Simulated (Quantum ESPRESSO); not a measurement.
## σyy against uniaxial strain in antifluorite Be2C (space group 225): C12 (Quantum ESPRESSO, PBE)

```
Be2C
1.0
    0.00000     2.16203     2.16203
    2.12960     0.00000     2.16203
    2.12960     2.16203     0.00000
Be C
2 1
Cartesian
  1.06480   1.08101   1.08101
  3.19440   3.24304   3.24304
  0.00000   0.00000   0.00000
```

Level of theory: PBE, PSlibrary PAW (PBE) pseudopotentials (plane waves; Quantum ESPRESSO). Settings: ecutwfc = 58 Ry; ecutrho = 464 Ry; occupations = smearing; smearing = fd; degauss = 0.000734986 Ry; potentials = {Be: Be.pbe-n-kjpaw_psl.1.0.0.UPF, C: C.pbe-n-kjpaw_psl.1.0.0.UPF}; K_POINTS = automatic 14 14 14 0 0 0; conv_thr = 1e-10 Ry. The cell above is the first row's. The rows stretch one cube axis (x) by the strain ε and hold the other two. Stress is positive in tension. In all rows fractional positions and the k mesh are held.

| ε (%) | σyy (GPa) |
|---|---|
| -1.5 | -0.199 |
| -1.0 | -0.089 |
| -0.5 | 0.012 |
| 0.0 | 0.103 |
| 0.5 | 0.181 |
| 1.0 | 0.249 |
| 1.5 | 0.304 |
| 2.0 | ? |

The 7 complete rows are fitted with a parabola, σyy against ε. Least squares gives σyy = 0.1023 + 0.16814·ε - 0.02219·ε². Residuals (row less fit): 0.0008, -0.0010, -0.0007, 0.0007, 0.0002, 0.0007, -0.0006; standard error 0.0009 (degrees of freedom: 4). The slope at ε = 0, 0.16814 GPa per cent, gives C12 ≈ 100 × 0.16814 = 17 GPa, for the static lattice.

Predict the withheld σyy at ε = 2.0 from the fit, and compare with the calculation.

σyy = 0.1023 + 0.16814 × 2.0 - 0.02219 × 2.0² = 0.3498 GPa. The calculation gives 0.339 GPa, 0.0108 GPa below the prediction (2.0 % of the range of σyy in the table). The row lies outside the fitted rows, so this is an extrapolation. From the scatter of the fitted rows alone, a prediction at this place has a standard error of 0.0017 GPa, so the miss is 6.2 times that.

Carrying the step between the two nearest rows on in a straight line would have given 0.359, off by 0.020; series whose last step already gives the withheld value aren't shown. The reference cell has the volume at which an earlier scan in this program and functional put its minimum by a fit. The runs keep the symmetry of the cell, so they don't test it for distortions. The unstrained cell stands at a pressure of -0.10 GPa, and the constants belong to that pressure. By symmetry this strain leaves no force on the atoms; the largest in the rows is 0.000 eV/Å. Cutoffs and mesh are single choices, not tested for convergence of this quantity. Series with a scatter that would blur these digits, or in which a gap closes, are not shown. Strain series were run only where this level's volume lies within 10 % of a first guess from the measured size.

The FFT grid is 40 × 40 × 40 in all fitted rows but 40 × 45 × 45 in the withheld one. This change of grid, or terms beyond the fitted order, can give a miss of this size; the table doesn't tell which, so the miss shouldn't be read as a purely elastic effect.
